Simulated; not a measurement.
Defect: interstitial Al in 4H silicon carbide, charge state +1. Level of theory: PBE, PAW (plane waves to 420 eV).

Cell of 72 host sites held at the relaxed PBE lattice; the Γ point alone; Fermi-Dirac width 0.01 eV, spin-polarised; finite-size errors left in. No zero-point or tunnelling terms. The charge state is imposed; whether it is stable for some Fermi level was not computed. Sites that were not tried may lie lower. The order of the sites in energy changes with the mesh.

This geometry (a saddle point, 1.00 eV above the lowest site run) came from a spin-restricted run:

```xyz
73
Lattice="9.2823 0.0000 0.0000 -4.6411 8.0387 0.0000 0.0000 0.0000 10.1293" Properties=species:S:1:pos:R:3 pbc="T T T"
Si    -0.0078     0.0009     5.0628
Si    -1.5381     2.6864     5.0820
Si    -3.1013     5.3585     5.0644
Si     3.0632     0.0122     5.0612
Si     1.4797     2.6503     5.1004
Si    -0.0833     4.9901     5.2580
Si     6.1467     0.1615     5.1392
Si     4.6178     2.6739     5.0653
Si     3.1882     5.2941     5.1502
Si    -0.0076    -0.0093    10.1035
Si    -1.5547     2.6714    10.1317
Si    -3.1016     5.3458    10.1259
Si     3.0662    -0.0011    10.0898
Si     1.5347     2.6562    10.0974
Si    -0.0049     5.3491    10.1164
Si     6.1857    -0.0009    10.1009
Si     4.6348     2.6677    10.1299
Si     3.1098     5.3382    10.0861
Si     1.5389     0.8791     7.5838
Si    -0.0030     3.5418     7.6045
Si    -1.5598     6.2502     7.6056
Si     4.6152     0.8962     7.6010
Si     3.0890     3.5342     7.6097
Si     1.5422     6.2513     7.6050
Si     7.7302     0.8924     7.6029
Si     6.1809     3.5607     7.5981
Si     4.6512     6.2488     7.5955
Si    -0.0217     1.7750     2.5179
Si    -1.5613     4.4634     2.5181
Si    -3.1189     7.1380     2.5179
Si     3.0692     1.7870     2.5327
Si     1.5666     4.4019     2.3803
Si    -0.0887     7.2512     2.4046
Si     6.1834     1.7945     2.5230
Si     4.6463     4.4467     2.4971
Si     3.1164     7.1377     2.4236
C     -0.0199    -0.0165     6.9520
C     -1.5562     2.6694     6.9748
C     -3.0944     5.3493     6.9581
C      3.0874    -0.0121     6.9567
C      1.5498     2.6614     6.9838
C     -0.0051     5.3484     7.0441
C      6.1735     0.0047     6.9887
C      4.6338     2.6739     6.9606
C      3.0942     5.3408     6.9945
C      0.0040     0.0053     1.8794
C     -1.5567     2.6819     1.9000
C     -3.1038     5.3518     1.8952
C      3.0172     0.0283     1.8529
C      1.5233     2.6357     1.8716
C     -0.0155     5.3802     1.9128
C      6.1845     0.0074     1.8731
C      4.6261     2.6605     1.8989
C      3.1175     5.3250     1.8439
C      1.5246     0.8765     9.4742
C     -0.0049     3.5560     9.5205
C     -1.5540     6.2441     9.5125
C      4.6263     0.8833     9.5071
C      3.0870     3.5475     9.5060
C      1.5524     6.2427     9.5072
C      7.7318     0.8881     9.5048
C      6.1796     3.5612     9.5108
C      4.6474     6.2493     9.4942
C     -0.0352     1.7623     4.4329
C     -1.6016     4.4379     4.4227
C     -3.1173     7.1365     4.4324
C      3.0545     1.7956     4.4499
C      1.5567     4.4221     4.4356
C     -0.0111     7.3034     4.3717
C      6.1855     1.8425     4.4425
C      4.6486     4.4544     4.4289
C      3.0381     7.1235     4.4263
Al     1.3975     6.2085     3.8315
```
Cell charge +1.

**Question.** What happens when spin polarisation is allowed, started from 2 μB about the defect?

**Answer.** The energy falls by 0.11 eV, to a broken-symmetry state with an absolute moment of 1.83 μB but no net moment: up and down spins cancel, and the starting 2 μB is not kept. The restricted run missed it. The gain was found at the Γ point alone; on a 2×2×2 mesh the barrier to this saddle point drops from 0.68 to 0.31 eV, so the gain may differ there too.
